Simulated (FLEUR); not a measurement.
# A self-consistent single point of SbAs (R-3m, 2 atoms in the cell) with FLEUR

Level of theory: FLEUR with LDA (Perdew-Zunger), all-electron FLAPW (FLEUR), scalar-relativistic valence.

Input:

Input of the input generator:

```
SbAs
&input film=f /
2.0127502128 1.1620618772 3.6123330000
-2.0127502128 1.1620618772 3.6123330000
-0.0000000000 -2.3241237543 3.6123330000
1.8897261246
1.0 1.0 1.0

2
33 0.0000000000 0.0000000000 0.0000000000
51 0.5000000000 0.5000000000 0.5000000000

&comp jspins=1 /
&exco xctyp='pz' /
&kpt div1=7 div2=7 div3=7 /
&end /
```

```xml
<?xml version="1.0" encoding="UTF-8" standalone="no"?>
<fleurInput fleurInputVersion="0.39">
   <comment>
      SbAs                                                                                                
   </comment>
   <calculationSetup>
      <cutoffs Kmax="3.9" Gmax="15.6" GmaxXC="15.6" numbands="0"/>
      <scfLoop itmax="80" minDistance="0.00001" maxIterBroyd="25" imix="Anderson" alpha="0.05" precondParam="0.0" spinf="2.0"/>
      <coreElectrons ctail="T" frcor="F" kcrel="0" coretail_lmax="0"/>
      <xcFunctional name="pz" relativisticCorrections="F"/>
      <magnetism jspins="1"/>
      <soc l_soc="F" theta="0.0" phi="0.0" spav="F"/>
      <expertModes spex="0" secvar="F"/>
      <geometryOptimization l_f="T" forcealpha="1.0" forcemix="BFGS" epsdisp="0.00001" epsforce="0.00001"/>
      <ldaU l_linMix="F" mixParam="0.05" spinf="1.0"/>
   </calculationSetup>
   <cell>
      <bzIntegration valenceElectrons="30.0" mode="gauss" fermiSmearingEnergy="0.00183747">
         <kPointListSelection listName="default-1"/>
         <!-- k-points included here -->
         <xi:include xmlns:xi="http://www.w3.org/2001/XInclude" href="kpts.xml"> </xi:include>
      </bzIntegration>
      <!-- symmetry operations included here -->
      <xi:include xmlns:xi="http://www.w3.org/2001/XInclude" href="sym.xml"> </xi:include>
      <bulkLattice scale="1.0">
         <bravaisMatrix>
            <row-1>    3.8035466594223690     2.1959786877465568     6.8263200408546911</row-1>
            <row-2>   -3.8035466594223690     2.1959786877465568     6.8263200408546911</row-2>
            <row-3>    0.0000000000000000    -4.3919573753041412     6.8263200408546911</row-3>
         </bravaisMatrix>
      </bulkLattice>
   </cell>
   <atomSpecies>
      <species name="Arsenic (As)" element="As" atomicNumber="33">
         <mtSphere radius="2.54" gridPoints="895" logIncrement="0.014"/>
         <atomicCutoffs lmax="10" lnonsphr="8"/>
         <electronConfig flipSpins="F">
            <coreConfig>(1s1/2) (2s1/2) (2p1/2) (2p3/2) (3s1/2) (3p1/2) (3p3/2)</coreConfig>
            <valenceConfig>(4s1/2) (3d3/2) (3d5/2) (4p1/2) (4p3/2)</valenceConfig>
            <stateOccupation state="(4p1/2)" spinUp="0.5" spinDown="0.5"/>
            <stateOccupation state="(4p3/2)" spinUp="1.0" spinDown="1.0"/>
         </electronConfig>
         <energyParameters s="4" p="4" d="3" f="4"/>
         <lo type="HELO" l="2" n="4" eDeriv="0"/>
      </species>
      <species name="Antimony (Sb)" element="Sb" atomicNumber="51">
         <mtSphere radius="2.54" gridPoints="895" logIncrement="0.015"/>
         <atomicCutoffs lmax="10" lnonsphr="8"/>
         <electronConfig flipSpins="F">
            <coreConfig>(1s1/2) (2s1/2) (2p1/2) (2p3/2) (3s1/2) (3p1/2) (3p3/2) (4s1/2) (3d3/2) (3d5/2) (4p1/2) (4p3/2)</coreConfig>
            <valenceConfig>(5s1/2) (4d3/2) (4d5/2) (5p1/2) (5p3/2)</valenceConfig>
            <stateOccupation state="(5p1/2)" spinUp="0.5" spinDown="0.5"/>
            <stateOccupation state="(5p3/2)" spinUp="1.0" spinDown="1.0"/>
         </electronConfig>
         <energyParameters s="5" p="5" d="5" f="4"/>
         <lo type="SCLO" l="2" n="4" eDeriv="0"/>
      </species>
   </atomSpecies>
   <atomGroups>
      <atomGroup species="Arsenic (As)">
         <relPos label="                   1">.0000000000 .0000000000 .0000000000</relPos>
         <force calculate="T" relaxXYZ="TTT"/>
      </atomGroup>
      <atomGroup species="Antimony (Sb)">
         <relPos label="                   2">1.000/2.000 1.000/2.000 1.000/2.000</relPos>
         <force calculate="T" relaxXYZ="TTT"/>
      </atomGroup>
   </atomGroups>
   <output dos="F" band="F" slice="F">
      <checks vchk="F" cdinf="F"/>
      <bandDOS minEnergy="-.5*Htr" maxEnergy="0.5*Htr" sigma="0.015" storeEVData="T"/>
      <vacuumDOS vacdos="F" integ="F" star="F" nstars="0" locx1="0.0" locy1="0.0" locx2="0.0" locy2="0.0" nstm="0" tworkf="0.0"/>
      <unfoldingBand unfoldBand="F" supercellX="1" supercellY="1" supercellZ="1"/>
      <plotting iplot="0" polar="F">
         <plot TwoD="T" vec1="  1.0  0.0  0.0" vec2="  0.0  1.0  0.0" vec3="  0.0  0.0  1.0" zero="  0.0  0.0  0.0" file="plot"/>
      </plotting>
      <chargeDensitySlicing numkpt="0" minEigenval="0.0" maxEigenval="0.0" nnne="0" pallst="F"/>
      <specialOutput eonly="F"/>
      <magneticCircularDichroism mcd="F" energyLo="-10.0" energyUp="0.0"/>
   </output>
  <!-- We include the file relax.xml here to enable relaxations (see documentation) -->
  <xi:include xmlns:xi="http://www.w3.org/2001/XInclude" href="relax.xml"> <xi:fallback/> </xi:include>
</fleurInput>
```

Log, with long lists cut:

```
      Welcome to FLEUR        (www.flapw.de)
      MaX-Release 8.1          (www.max-centre.eu)

 ========== k-point set info ==========
 Selected k-point list: default-1
 k-point list type: mesh
 7 x 7 x 7
 Number of k points: 44

 ------------Calculation Setup---------------------------
           1           2           4          11          22          44
 Number of basis functions:          359
 Iteration:     1   Distance:       3.96529216 me/bohr^3
 Iteration:     2   Distance:       3.59355024 me/bohr^3
 Iteration:     3   Distance:       1.96829354 me/bohr^3
 Iteration:     4   Distance:       1.18786250 me/bohr^3
 Iteration:     5   Distance:       0.70778387 me/bohr^3
 Iteration:     6   Distance:       0.08414579 me/bohr^3
   [... 5 lines left out ...]
 Iteration:    12   Distance:       0.00022533 me/bohr^3
 Iteration:    13   Distance:       0.00005354 me/bohr^3
 Iteration:    14   Distance:       0.00004414 me/bohr^3
 Iteration:    15   Distance:       0.00001252 me/bohr^3
 Iteration:    16   Distance:       0.00000061 me/bohr^3
 Run finished successfully
 Stop message:
   Structural relaxation: Done

[file out, last iteration]
             iter=     17
          p o t e n t i a l   g e n e r a t o r
[...]
          integral of pseudo charge density inside the slab=        0.000000   0.000000
     coulomb potential in the interstitial region:
          density-coulomb potential integrals
          total density-coulomb potenti   -14038.3263840497
          density-effective potential integrals for spin  1
          total density-effective poten   -1.4364416516E+04
          charge density-energy density integrals
          total charge density-energy d   -2.4597050844E+02
 Updated energy parameters for spin:           1
  Atom    1 4s branch from -6.50 to  0.31 htr. ; e_l = -0.1245
  Atom    1 4p branch from -4.44 to  0.90 htr. ; e_l =  0.1811
  Atom    1 3d branch from -9.99 to -1.04 htr. ; e_l = -1.0330
  Atom    1 4f branch from -9.99 to  2.76 htr. ; e_l =  0.6060
  Atom    1-4d branch from  1.51 to  1.51 htr. ; e_l(l  1.5098
  Atom    2 5s branch from -5.02 to  0.60 htr. ; e_l = -0.0996
  Atom    2 5p branch from -3.29 to  1.26 htr. ; e_l =  0.1521
  Atom    2 5d branch from -0.77 to  2.44 htr. ; e_l =  0.3707
  Atom    2 4f branch from -9.99 to  1.73 htr. ; e_l =  0.5224
  Atom    2 4d branch from-18.51 to -0.77 htr. ; e_l(l -0.7968
[...]
 fermi energy and band-weighting factors:
at   0.42857   0.42857   0.42857   k-weight:    0.005831
   24 eigenvalues :
   -1.044092   -1.043936   -1.043936   -1.043168   -1.043168   -0.799355   -0.799355   -0.799178
   -0.798991   -0.798991   -0.157893   -0.094054    0.247257    0.247257    0.278244    0.289699
    0.289699    0.318842    0.555912    0.614324    0.614324    0.644567    0.698876    0.698876
   [... 2 blocks of this kind left out ...]

[...]
FERMIE:
          first approx. to ef    (T=0)  :   0.266613 htr   (energy of the highest occ. eigenvalue)
          number of occ. states  (T=0)  :        659
          first approx. to seigv (T=0)  : -17.781370 htr
          sum of weights of occ. states :  15.011662
          sum of semicore charge        :   0.000000 e
   [... lines left out ...]
          total moment                 =     0.00000
 Direct bandgap for spin            1 :    2.0296651978711167E-002  Htr
   [... lines left out ...]
          0.00108262  electrons lost from core.
          total charge for spin  1=   84.000000
          interst. charge =       3.533715
          mt charge=             31.718442   48.747843
          total charge  =   84.000000
          zc=    84.000000     qfix=    1.000000
     t o t a l  e n e r g y
          sum of eigenvalues =             -5222.3560353913
          density-coulomb potential int   -14038.3263840497
          density-effective potential i   -14364.4165155820
          charge density-ex.-corr.energ     -245.9705084398
          el.-nucl. inter. diff. m.t.       2721.2679748562
          Madelung term for atom type:       -12.9727019379
          el.-nucl. inter. diff. m.t.       7851.0406020392
          Madelung term for atom type:       -27.8875308508
 ---->    total energy=                    -8736.2420299582 htr
 ---->    (input%tkb*entropy) TS=              0.0000000000 htr
 ---->    free energy=                     -8736.2420299582 htr
      extrapolation for T->0
 ---->    total electron energy=           -8736.2420299582 htr
 ***** TOTAL FORCES ON ATOMS *****
 TOTAL FORCE FOR ATOM TYPE=  1  X=  0.000   Y=  0.000   Z=  0.000
                       FX_TOT= 0.000000 FY_TOT= 0.000000 FZ_TOT= 0.000000
 TOTAL FORCE FOR ATOM TYPE=  2  X=  0.000   Y=  0.000   Z= 10.239
                       FX_TOT= 0.000000 FY_TOT= 0.000000 FZ_TOT= 0.000000
 Structural relaxation: Done
```

The run converged in 16 iterations. FLEUR gives forces in its relaxation mode, with a further iteration, so its stop message speaks of a relaxation.

The starting cell comes from a database of published, mostly measured structures (it also holds non-ambient and calculated ones), without a prior relaxation at this level. Both atoms sit on inversion centres, each with six equal neighbours, so the forces vanish by symmetry and don't show a stable structure. Real SbAs has the layered arsenic structure, with three short and three long bonds per atom; this undistorted cell is an idealised one. Spin-orbit coupling is off. Values depend on the basis (sphere radii, cutoffs, local orbitals), which need not be converged. No gap is read from this output. The log's line on a gap gives a spacing of levels on this mesh, which the program prints for metals too.

Cost on one core of a shared machine: roughly 2 min.
